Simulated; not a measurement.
The parent structure is ZnSnP$_{2}$ in the chalcopyrite structure (space group I-42d, No. 122; a = 5.6503 Å, c = 11.3254 Å). Axes: x, y, z lie along a, b, c of the conventional cell.

Calculations: r2SCAN, no SOC.

Base values:

* **Band gap**: 1.25 eV
* **Valence-band top at Γ**: 0.00, 0.00, -0.01 eV

Modification: uniaxial strain ε_zz = +0.62 %, all other strain components held at zero; the atoms relax in the strained cell.

**Question.** What happens to the energy relative to the base, stress, band gap and valence-band top at Γ?

**Answer.** The energy increases by 0.3 meV/atom; the stress (xx, yy, zz, yz, xz, xy; compression positive) is (-0.32, -0.32, -0.70, 0.00, 0.00, 0.00) GPa; the band gap falls by 0.047 eV to 1.21 eV; the valence-band top at Γ (three highest levels, from the VBM) becomes 0.00, 0.00, -0.04 eV (base: 0.00, 0.00, -0.01 eV).

Whether these cells are dynamically stable was not tested.
